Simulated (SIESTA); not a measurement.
SIESTA run on KCl (I4mm, 2 atoms in the cell): self-consistent single point.

Computed with GGA PBE, numerical atomic orbitals TZP, PseudoDojo PBE stringent norm-conserving potentials (rewritten from UPF to PSML) run with SIESTA 5.4.2.

The change in words: lattice scaled by 0.98; pseudopotentials: PseudoDojo PBE standard → PseudoDojo PBE stringent; MeshCutoff: 350 Ry → 525 Ry. Reference geometry:
```xyz
2
Lattice="0.0000 3.1356 3.1356 3.1356 0.0000 3.1356 3.1356 3.1356 0.0000" Properties=species:S:1:pos:R:3 pbc="T T T"
K      0.0000     0.0000     0.0500
Cl     3.1356     3.1356     3.1356
```

Reference input (self-consistent single point, DFT, GGA PBE, numerical atomic orbitals TZP, PseudoDojo PBE standard norm-conserving potentials (rewritten from UPF to PSML)): XC.functional = GGA; XC.authors = PBE; potentials = PseudoDojo PBE standard; PAO.BasisSize = TZP; PAO.EnergyShift = 0.01 Ry; MeshCutoff = 350 Ry; kgrid.MonkhorstPack = 4 4 4; OccupationFunction = FD; ElectronicTemperature = 20 meV; MaxSCFIterations = 150; SCF.Mixer.Method = Pulay; SCF.Mixer.Weight = 0.2. This run's input differs from it in these lines:

```diff
@@ -1,2 +1,2 @@
-# files in the folder: K.psml Cl.psml (PseudoDojo PBE standard)
+# files in the folder: K.psml Cl.psml (PseudoDojo PBE stringent)
 SystemName  KCl
@@ -10,7 +10,7 @@
 %endblock ChemicalSpeciesLabel
-LatticeConstant              4.434359 Ang
+LatticeConstant              4.345672 Ang
 %block LatticeVectors
-     0.000000000    0.707106709    0.707106709
-     0.707106709    0.000000000    0.707106709
-     0.707106709    0.707106709    0.000000000
+     0.000000000    0.707106749    0.707106749
+     0.707106749    0.000000000    0.707106749
+     0.707106749    0.707106749    0.000000000
 %endblock LatticeVectors
@@ -18,4 +18,4 @@
 %block AtomicCoordinatesAndAtomicSpecies
-    -0.000000000   -0.000000000    0.049999719  1
-     3.135565000    3.135565000    3.135565000  2
+     0.000000000    0.000000000    0.048999730  1
+     3.072854000    3.072854000    3.072854000  2
 %endblock AtomicCoordinatesAndAtomicSpecies
@@ -26,3 +26,3 @@
 PAO.EnergyShift              0.01 Ry
-MeshCutoff                   350 Ry
+MeshCutoff                   525 Ry
 %block kgrid.MonkhorstPack
```

Log, with long lists cut:

```
        iscf     Eharris(eV)        E_KS(eV)     FreeEng(eV)     dDmax    Ef(eV) dHmax(eV)
   scf:    1    -1268.402768    -1266.666175    -1266.666175  1.763309 -5.910579  2.336288
   scf:    2    -1266.821123    -1266.747696    -1266.747696  0.043628 -6.373031  1.649974
   scf:    3    -1266.839618    -1266.803857    -1266.803857  0.070484 -3.772769  0.421800
   scf:    4    -1266.809608    -1266.807158    -1266.807158  0.062721 -4.148288  0.053164
   scf:    5    -1266.806025    -1266.806642    -1266.806642  0.015453 -4.232529  0.151877
   scf:    6    -1266.807641    -1266.807221    -1266.807221  0.012902 -4.107798  0.007822
   scf:    7    -1266.807224    -1266.807223    -1266.807223  0.000762 -4.100320  0.000957
   scf:    8    -1266.807223    -1266.807223    -1266.807223  0.000119 -4.101826  0.000929
   scf:    9    -1266.807223    -1266.807223    -1266.807223  0.000057 -4.101128  0.000015
SCF Convergence by DM+H criterion
max |DM_out - DM_in|         :     0.0000574828
max |H_out - H_in|      (eV) :     0.0000151469
SCF cycle converged after 9 iterations

Using DM_out to compute the final energy and forces

siesta: E_KS(eV) =            -1266.8072

siesta: E_KS - E_eggbox =     -1266.8072

siesta: Atomic forces (eV/Ang):
     1    0.000000    0.000000   -0.112315
     2   -0.000000   -0.000000    0.114043
   Tot   -0.000000   -0.000000    0.001728
   Max    0.114043
   Res    0.065346    sqrt( Sum f_i^2 / 3N )
   Max    0.114043    constrained

Stress tensor Voigt[x,y,z,yz,xz,xy] (kbar):      -31.78      -31.78      -32.79       -0.00       -0.00       -0.00
(Free)E + p*V (eV/cell)    -1265.6440
Target enthalpy (eV/cell)    -1266.8072

siesta: Program's energy decomposition (eV):
siesta: FreeEng =     -1266.807223

   [... lines left out ...]
siesta:    -0.019833   -0.000003   -0.000003
siesta:    -0.000003   -0.019833   -0.000003
siesta:    -0.000003   -0.000003   -0.020466

siesta: Cell volume =         58.030428 Ang**3

siesta: Pressure (static):
siesta:                Solid            Molecule  Units
siesta:           0.00021831          0.00019690  Ry/Bohr**3
siesta:           0.02004423          0.01807839  eV/Ang**3
siesta:          32.11439985         28.96477562  kBar
```

The run converged in 9 iterations. Against the reference run the pressure goes from 1.39 to 3.21 GPa, the largest force goes from 0.094 to 0.114 eV/Å and the gap on the mesh goes from 5.081 to 5.301 eV.

The starting cell has typed, rounded lattice constants, without a prior relaxation at this level. Its lattice was rescaled by up to half a per cent. One atom was moved a little off its site on purpose. For this run, on top of that: lattice scaled by 0.98. Values carry the incompleteness of an atom-centred basis. The basis of the alkali or alkaline-earth atoms may lack their empty d shell, which can raise the gap.
